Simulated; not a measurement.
## Worked sum: energy of one form of WO3 over another

Subject: the energy of one form of WO3 over another. The value is E(A) − E(B), in meV per atom.

A: WO3 (ReO3 type, Pm-3m), 4 atoms in the cell, held by symmetry at the ideal cubic positions, so that W can't move off the centre of its octahedron and the octahedra can't tilt; this is a cell from a database of computed structures that this text hasn't matched to a measured one; spin state with PBE: run without spin.
```yaml
crystal:
  lattice:
    - [3.82614, 0.00000, 0.00000]
    - [0.00000, 3.82614, 0.00000]
    - [0.00000, 0.00000, 3.82614]
  atoms:
    - { symbol: W, position: [0.00000, 0.00000, 0.00000] }
    - { symbol: O, position: [0.00000, 0.00000, 0.50000] }
    - { symbol: O, position: [0.50000, 0.00000, 0.00000] }
    - { symbol: O, position: [0.00000, 0.50000, 0.00000] }
```

B: WO3 (P2₁/c), 16 atoms in the cell; this is a cell from a database of computed structures that this text hasn't matched to a measured one; spin state with PBE: run without spin.
```xyz
16
Lattice="0.0000 -5.3617 0.0000 -5.3824 0.0000 -0.0632 0.1130 0.0000 -7.8737" Properties=species:S:1:pos:R:3 pbc="T T T"
W     -1.3182    -3.9105    -2.2354
W     -3.9512    -1.4511    -5.7014
W     -4.0077    -1.2297    -1.7646
W     -1.2617    -4.1319    -6.1723
O     -2.6552    -5.3140    -6.0659
O     -2.6142    -0.0477    -1.8709
O     -2.5577    -2.6332    -5.8078
O     -2.7117    -2.7285    -2.1291
O     -3.9223    -1.4992    -7.8912
O     -1.3472    -3.8625    -0.0457
O     -1.2907    -4.1800    -3.9825
O     -3.9787    -1.1816    -3.9543
O     -5.3381    -5.3443    -1.9037
O      0.0687    -0.0174    -6.0332
O      0.0122    -2.6635    -2.0963
O     -5.2816    -2.6982    -5.8406
```

Setting: static, neutral cells (PAW) whose structures rest at the PBE level. The program runs with its default PAW set. A dispersion term (D3(BJ), or D4 for r2SCAN) was computed beside these levels and is taken off wherever the name lacks it. The runs are scalar-relativistic, without spin-orbit coupling. No Hubbard U is applied.

Total energies of the cells in eV, at zero smearing width. They compare only within one column; the weights balance every element.

```tsv
cell	atoms	weight	PBE
A: WO3 (ReO3 type)	4	+4	-12088.26462
B: WO3 (P2₁/c)	16	−1	-48353.62034
```

PBE: 4 × (-12088.26462) − (-48353.62034) = 0.562 eV; dividing by 16 atoms gives 35 meV/atom.

What follows from the PBE value: Against the thermal energy at 300 K, k_BT = 25.9 meV, the difference of 35.1 meV per atom is 1.4 k_BT. To turn the order at 1000 K, where k_BT = 86.2 meV, the higher one would need 0.41 k_B per atom more entropy. That is only a scale here: undistorted cubic WO3 is unstable against W moving off-centre, so the difference is the energy gained by distorting the ideal cell, not that between two stable forms.
